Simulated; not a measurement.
Start of a relaxation of (Si)19/(MgS)1 zinc blende (110) superlattice on MgS (MgS held in this type, which need not be the stable form):

```
CELL_PARAMETERS angstrom
      4.02922     0.00000     0.00000
      0.00000     5.69814     0.00000
      0.00000     0.00000    37.66646
ATOMIC_POSITIONS crystal
  Si 0.00000 0.00000 0.00000
  Si 0.50000 0.25000 0.00000
  Si 0.50000 0.50000 0.04982
  Si 0.00000 0.75000 0.04982
  Si 0.00000 0.00000 0.09963
  Si 0.50000 0.25000 0.09963
  Si 0.50000 0.50000 0.14945
  Si 0.00000 0.75000 0.14945
  Si 0.00000 0.00000 0.19927
  Si 0.50000 0.25000 0.19927
  Si 0.50000 0.50000 0.24908
  Si 0.00000 0.75000 0.24908
  Si 0.00000 0.00000 0.29890
  Si 0.50000 0.25000 0.29890
  Si 0.50000 0.50000 0.34872
  Si 0.00000 0.75000 0.34872
  Si 0.00000 0.00000 0.39853
  Si 0.50000 0.25000 0.39853
  Si 0.50000 0.50000 0.44835
  Si 0.00000 0.75000 0.44835
  Si 0.00000 0.00000 0.49817
  Si 0.50000 0.25000 0.49817
  Si 0.50000 0.50000 0.54798
  Si 0.00000 0.75000 0.54798
  Si 0.00000 0.00000 0.59780
  Si 0.50000 0.25000 0.59780
  Si 0.50000 0.50000 0.64762
  Si 0.00000 0.75000 0.64762
  Si 0.00000 0.00000 0.69743
  Si 0.50000 0.25000 0.69743
  Si 0.50000 0.50000 0.74725
  Si 0.00000 0.75000 0.74725
  Si 0.00000 0.00000 0.79706
  Si 0.50000 0.25000 0.79706
  Si 0.50000 0.50000 0.84688
  Si 0.00000 0.75000 0.84688
  Si 0.00000 0.00000 0.89670
  Si 0.50000 0.25000 0.89670
  Mg 0.50000 0.50000 0.94835
  S  0.00000 0.75000 0.94835
```

These are PBE (plane waves to 420 eV, PAW) values and carry that method's errors. Spin–orbit coupling is left out. Its k-point mesh 6×4×1, Fermi–Dirac width 0.01 eV.

Held fixed: cell quantities a, b, angles; free forces relaxed under 0.02 eV/Å.

Problem. What does it relax into, and how much energy is released?

Solution. The energy falls by 0.848 eV, and the end has space group Pmm2, which the start had and the run cannot lower.

```
CELL_PARAMETERS angstrom
      4.02922     0.00000     0.00000
      0.00000     5.69814     0.00000
      0.00000     0.00000    38.17579
ATOMIC_POSITIONS crystal
  Si 0.00000 0.02114 0.00220
  Si 0.50000 0.25309 0.00077
  Si 0.50000 0.49513 0.05100
  Si 0.00000 0.73588 0.04874
  Si 0.00000 0.99943 0.09864
  Si 0.50000 0.24288 0.10039
  Si 0.50000 0.49825 0.14989
  Si 0.00000 0.74238 0.14882
  Si 0.00000 0.99891 0.19883
  Si 0.50000 0.24313 0.19953
  Si 0.50000 0.49855 0.24923
  Si 0.00000 0.74286 0.24880
  Si 0.00000 0.99871 0.29872
  Si 0.50000 0.24305 0.29898
  Si 0.50000 0.49862 0.34875
  Si 0.00000 0.74297 0.34861
  Si 0.00000 0.99870 0.39848
  Si 0.50000 0.24306 0.39855
  Si 0.50000 0.49866 0.44835
  Si 0.00000 0.74301 0.44835
  Si 0.00000 0.99870 0.49821
  Si 0.50000 0.24306 0.49815
  Si 0.50000 0.49862 0.54794
  Si 0.00000 0.74297 0.54809
  Si 0.00000 0.99871 0.59798
  Si 0.50000 0.24305 0.59772
  Si 0.50000 0.49855 0.64747
  Si 0.00000 0.74286 0.64790
  Si 0.00000 0.99891 0.69786
  Si 0.50000 0.24313 0.69716
  Si 0.50000 0.49825 0.74681
  Si 0.00000 0.74238 0.74788
  Si 0.00000 0.99943 0.79806
  Si 0.50000 0.24288 0.79631
  Si 0.50000 0.49513 0.84570
  Si 0.00000 0.73588 0.84796
  Si 0.00000 0.02114 0.89450
  Si 0.50000 0.25309 0.89593
  Mg 0.50000 0.54438 0.94835
  S  0.00000 0.82048 0.94835
```
